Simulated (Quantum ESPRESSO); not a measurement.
Worked example: self-consistent single point of PdIn (P1, 2 atoms in the cell) in Quantum ESPRESSO

Computed with PBE, GBRV 1.5 ultrasoft (PBE) pseudopotentials (plane waves; Quantum ESPRESSO).

Input:

```fortran
&CONTROL
 calculation = 'scf'
 prefix = 'pwscf'
 outdir = './tmp/'
 pseudo_dir = './'
 tprnfor = .true.
 tstress = .true.
/
&SYSTEM
 ibrav = 0
 nat = 2
 ntyp = 2
 ecutwfc = 40
 ecutrho = 320
 occupations = 'smearing'
 smearing = 'gaussian'
 degauss = 0.0099958
/
&ELECTRONS
 conv_thr = 1.0d-10
/
ATOMIC_SPECIES
In   114.8180  in_pbe_v1.4.uspp.F.UPF
Pd   106.4200  pd_pbe_v1.4.uspp.F.UPF
ATOMIC_POSITIONS {angstrom}
In    1.6292282500    1.6196667500    1.6037645000
Pd   -0.0042282500    0.0053332500    0.0212355000
K_POINTS {automatic}
8 8 8  0 0 0
CELL_PARAMETERS {angstrom}
   3.2500000000     0.0000000000     0.0000000000
   0.0000000000     3.2500000000     0.0000000000
   0.0000000000     0.0000000000     3.2500000000
```

The program printed (abridged):

```
     G-vector sticks info
     --------------------
     sticks:   dense  smooth     PW     G-vecs:    dense   smooth      PW
     Sum         965     481    149                22335     7881    1419

     bravais-lattice index     =            0
     lattice parameter (alat)  =       6.1416  a.u.
     unit-cell volume          =     231.6577 (a.u.)^3
     number of atoms/cell      =            2
     number of atomic types    =            2
     number of electrons       =        29.00
     number of Kohn-Sham states=           19
     kinetic-energy cutoff     =      40.0000  Ry
     charge density cutoff     =     320.0000  Ry
     scf convergence threshold =      1.0E-10
     mixing beta               =       0.7000
     number of iterations used =            8  plain     mixing
     Exchange-correlation=  SLA  PW   PBX  PBC
                           (   1   4   3   4   0   0   0)

     crystal axes: (cart. coord. in units of alat)
               a(1) = (   1.000000   0.000000   0.000000 )
               a(2) = (   0.000000   1.000000   0.000000 )
               a(3) = (   0.000000   0.000000   1.000000 )

     reciprocal axes: (cart. coord. in units 2 pi/alat)
               b(1) = (  1.000000  0.000000  0.000000 )
               b(2) = (  0.000000  1.000000  0.000000 )
               b(3) = (  0.000000  0.000000  1.000000 )

     ./in_pbe_v1.4.uspp.F.UPF
     Pseudo is Ultrasoft + core correction, Zval = 13.0
     Using radial grid of  889 points,  6 beta functions with:
     Q(r) pseudized with  6 coefficients,  rinner =    1.400   1.400   1.400
                                                       1.400   1.400

     ./pd_pbe_v1.4.uspp.F.UPF
     Pseudo is Ultrasoft + core correction, Zval = 16.0
     Using radial grid of  887 points,  6 beta functions with:
     Q(r) pseudized with  8 coefficients,  rinner =    1.130   1.130   1.130
                                                       1.130   1.130

     atomic species   valence    mass     pseudopotential
     In               13.00   114.81800     In( 1.00)
     Pd               16.00   106.42000     Pd( 1.00)

     No symmetry found

   Cartesian axes

     site n.     atom                  positions (alat units)
         1        In     tau(   1) = (   0.5013010   0.4983590   0.4934660  )
         2        Pd     tau(   2) = (  -0.0013010   0.0016410   0.0065340  )

     number of k points=   260  Gaussian smearing, width (Ry)=  0.0100

     Number of k-points >= 100: set verbosity='high' to print them.

     Dense  grid:    22335 G-vectors     FFT dimensions: (  36,  36,  36)

     Smooth grid:     7881 G-vectors     FFT dimensions: (  25,  25,  25)

     Initial potential from superposition of free atoms

     starting charge      27.0000, renormalised to      29.0000

     negative rho (up, down):  8.275E-02 0.000E+00

     Self-consistent Calculation

     iteration #  1     ecut=    40.00 Ry     beta= 0.70
     Davidson diagonalization with overlap
     ethr =  1.00E-02,  avg # of iterations =  3.8

     negative rho (up, down):  7.566E-02 0.000E+00

     total energy              =    -327.70056717 Ry
     estimated scf accuracy    <       8.11474725 Ry

     iteration #  2     ecut=    40.00 Ry     beta= 0.70
     Davidson diagonalization with overlap
     ethr =  1.00E-02,  avg # of iterations =  2.0

     negative rho (up, down):  8.028E-02 0.000E+00

     total energy              =    -331.15536710 Ry
     estimated scf accuracy    <      10.24851754 Ry

     iteration #  3     ecut=    40.00 Ry     beta= 0.70
     Davidson diagonalization with overlap
     ethr =  1.00E-02,  avg # of iterations =  2.0

     negative rho (up, down):  8.051E-02 0.000E+00

     total energy              =    -332.17699437 Ry
     estimated scf accuracy    <       0.51279487 Ry

   [... 6 blocks of this kind left out ...]

     iteration # 10     ecut=    40.00 Ry     beta= 0.70
     Davidson diagonalization with overlap
     ethr =  4.54E-12,  avg # of iterations =  3.4

     negative rho (up, down):  7.989E-02 0.000E+00

     total energy              =    -332.24884141 Ry
     estimated scf accuracy    <          1.2E-09 Ry

     iteration # 11     ecut=    40.00 Ry     beta= 0.70
     Davidson diagonalization with overlap
     ethr =  4.01E-12,  avg # of iterations =  1.4

     negative rho (up, down):  7.989E-02 0.000E+00

     End of self-consistent calculation

     Number of k-points >= 100: set verbosity='high' to print the bands.

     the Fermi energy is    16.6598 ev

!    total energy              =    -332.24884141 Ry
     estimated scf accuracy    <          2.9E-11 Ry
     smearing contrib. (-TS)   =      -0.00080780 Ry
     internal energy E=F+TS    =    -332.24803362 Ry

     The total energy is F=E-TS. E is the sum of the following terms:
     one-electron contribution =     -77.23130633 Ry
     hartree contribution      =      64.97170554 Ry
     xc contribution           =     -69.35500029 Ry
     ewald contribution        =    -250.63343254 Ry

     convergence has been achieved in  11 iterations

     negative rho (up, down):  7.989E-02 0.000E+00

     Forces acting on atoms (cartesian axes, Ry/au):

     atom    1 type  1   force =    -0.00152612    0.00192454    0.00760213
     atom    2 type  2   force =     0.00152612   -0.00192454   -0.00760213

     Total force =     0.011298     Total SCF correction =     0.000003

     negative rho (up, down):  7.989E-02 0.000E+00
          total   stress  (Ry/bohr**3)                   (kbar)     P=       54.10
   0.00036962  -0.00000065  -0.00000256           54.37       -0.10       -0.38
  -0.00000065   0.00036948   0.00000323           -0.10       54.35        0.47
  -0.00000256   0.00000323   0.00036416           -0.38        0.47       53.57

   JOB DONE.
```

The run converged in 11 iterations.

The starting cell has typed, rounded lattice constants, without a prior relaxation at this level. Its atoms were displaced at random from the sites of space group no. 221. Spin polarisation is off. With a pressure of about 5 GPa the cell is away from its equilibrium volume at this level.

Cost on one core of a shared machine: roughly 50 s.
